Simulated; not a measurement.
The parent structure is Pt in the fcc (Cu type) structure (space group Fm-3m, No. 225; relaxed with 0.1 eV smearing).

```xyz
1
Lattice="0.0000 1.9859 1.9859 1.9859 0.0000 1.9859 1.9859 1.9859 0.0000" Properties=species:S:1:pos:R:3 pbc="T T T"
Pt     0.0000     0.0000     0.0000
```

Cartesian axes are those of the cell as printed.

All numbers come from PBE (PAW, no spin-orbit coupling), earlier PAW set.

Before the change:

The pressure is 0.0 GPa and the volume per atom is 15.66 Å³.

Now apply this change: compressive biaxial strain of 4.01 % in the plane normal to [001], as in epitaxy on a mismatched substrate; the out-of-plane cell vector and the atoms relax.

**Question.** Predict the new pressure, volume per atom and energy relative to the base.

**Answer.** The pressure (mean of the normal stresses, compression positive) goes from zero to 8.3 GPa; the volume per atom shrinks by 0.41 Å³ (15.66 Å³ → 15.25 Å³); the energy grows by 44 meV/atom.

Whether these cells are dynamically stable was not tested. The final runs are not spin-polarised.
